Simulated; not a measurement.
Base system: KNbO3 in the cubic perovskite structure (space group Pm-3m, No. 221; a = 4.0264 Å).

Computed with Kohn–Sham DFT with the PBE functional, run with PAW and 420 eV plane waves, no spin-orbit coupling.

One change was made to it. Results:

```tsv
quantity	base	after
lattice parameter a	4.026 Å	3.930 Å
width of the top valence band	1.06 eV	1.13 eV
```

Problem. Which of these changes matches the shifts?
(A) pressure 4.5 GPa
(B) pressure 0.9 GPa
(C) pressure 2.1 GPa
(D) pressure 15 GPa
(E) pressure 30 GPa

Solution. D, pressure 15 GPa. For comparison, the lattice parameter a in the other runs: pressure 30 GPa gives 3.858 Å; pressure 4.5 GPa gives 3.994 Å; pressure 2.1 GPa gives 4.011 Å; pressure 0.9 GPa gives 4.020 Å.

The levels and masses belong to the bands next to the band gap. Load acts through the strain it causes; cell and atoms are relaxed under it. Stability against distortions was not tested. Competing high-pressure phases were not computed. Many cubic perovskites are stable only at high temperature; tilts and polar distortions were not tested. This is not the structure that KNbO3 has at room temperature and ambient pressure.
